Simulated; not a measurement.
# Worked sum: energy of the reaction between neutral defects in HgTe (zinc blende, F-43m)

This concerns the energy of the reaction between neutral defects in HgTe (zinc blende, F-43m). Reaction: cell B → cell A + Te (P3₁21). A negative value means that the right-hand side lies lower.

A: a supercell of 64 sites of HgTe (zinc blende, F-43m) with one empty Te site (amid 4 Hg sites of the pure host, which Cd may fill here); Cd on a Hg site (4 Te at 2.82–2.85 Å); Cd on a Hg site (4 Te at 2.79–2.85 Å); Cd on a Hg site (4 Te at 2.83–2.86 Å); Cd on a Hg site (3 Te at 2.77–2.79 Å) and more; the closest two of these centres are 3.3 Å apart, the farthest 11.2 Å; atoms over 4.5 Å from these centres sit 0.13 Å off their sites on average, so the host itself has distorted; spin state with PBE: run without spin.

B: a supercell of 64 sites of HgTe (zinc blende, F-43m) with four times Cd on a Hg site (4 Te at 2.83 Å) and more; the closest two of these centres are 4.6 Å apart, the farthest 11.3 Å; spin state with PBE: run without spin.

The program with PAW potentials; structures come from PBE+D3(BJ) relaxations, nuclei static, no net charge. The program runs with its default PAW set. Larger cells are relaxed from a start prepared with the learned potential CHGNet, on a coarser mesh till forces fall under 0.03 eV/Å, which some starts already meet. Space groups of crystals are read within 0.01 Å. Spin-orbit coupling is left out. The host distorts throughout a defect's cell, so the value holds the energy of that distortion too.

Total energies of the cells in eV, at zero smearing width. They compare only within one column; the weights balance every element.

```
cell                    atoms  weight     PBE+D3(BJ)
----------------------  -----  ------  -------------
A: HgTe:8 Cd_Hg + V_Te     63      +1  -613971.55524
B: HgTe:8 Cd_Hg            64      −1  -620953.79772
Te (P3₁21)                  3    +1/3   -20941.18671
```

PBE+D3(BJ): (-613971.55524) − (-620953.79772) + 1/3 × (-20941.18671) = 1.847 eV.

What follows from the PBE+D3(BJ) value: Per mole of the reaction as written, 1.847 eV × 96.485 = 178.2 kJ.
